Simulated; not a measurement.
How the band gap of InP (model structure, started from the CdTe type, P6₄22, No. 181, 6 atoms in the cell) moves with the method

No measured value is used here.

```json
[
 {"level (code)": "LDA", "value (eV)": "0.01", "cell (Å³/atom)": "22.67"},
 {"level (code)": "PBEsol+SOC", "value (eV)": "0.00", "cell (Å³/atom)": "22.67"},
 {"level (code)": "r²SCAN+SOC", "value (eV)": "0.49", "cell (Å³/atom)": "22.67"},
 {"level (code)": "r²SCAN+rVV10", "value (eV)": "0.49", "cell (Å³/atom)": "22.86"}
]
```

Computed values are for a static lattice. Spin–orbit coupling is included only where a level's name says +SOC; with heavier elements it mostly lowers gaps and can invert bands. A gap of zero means that the bands touch or overlap; how far they overlap is not shown.  LDA and r²SCAN+SOC: the gap is read on the k mesh of the run alone and can be too large, so LDA's 0.01 eV can't be told from a closed gap. Values are at the PBEsol cell; r²SCAN+rVV10 at the level's own relaxed cell, where the atoms sit very slightly off the P6₄22 sites (P3₁21, No. 152). Cutoffs differ between the levels. The program's density-functional and Hartree–Fock values are scalar-relativistic unless marked +SOC, with PAW data made under PBE.

A model structure was made by putting elements into a prototype or built by hand; it is no filed structure, need not be a known phase, and can be a saddle point held by its symmetry.

The program is an electronic-structure code.
